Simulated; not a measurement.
# TMA adsorbed on different surfaces

Calculation: PBE-D3(BJ) (plane waves to 420 eV, PAW). Energies are static, against the free molecule and the relaxed surface, one molecule a surface cell, each from one prepared geometry; negative means bound. Cells are small and meshes coarse, so shifts of a tenth of an eV are possible. Spin was allowed only where an open shell was expected (on metallic slabs mostly not); no spin-orbit coupling or Hubbard U.

| surface | adsorption energy (eV) | of which D3 dispersion (eV) |
|---|---|---|
| Si(111):H with two OH | -0.94 | -0.54 |
| Si(100)-2x1:H with two SH | -0.78 | -0.58 |
| beta-cristobalite SiO2(111) with single silanols | -1.20 | -0.49 |
| Si(100)-2x1:H | -0.56 | -0.52 |

Q: By what factor does the residence time at 373 K on the strongest binder exceed that on the weakest, for equal prefactors?

A: Residence times go as exp(-E_ads / kT) with kT = 0.0321 eV, so the ratio is exp((1.20 - 0.56) / 0.0321) = about 10^9, for beta-cristobalite SiO2(111) with single silanols over Si(100)-2x1:H.

Here TMA is trimethylaluminium monomer, Al(CH3)3. The cristobalite slab is an idealised model of a hydroxylated silica surface, not a relaxed bulk phase.
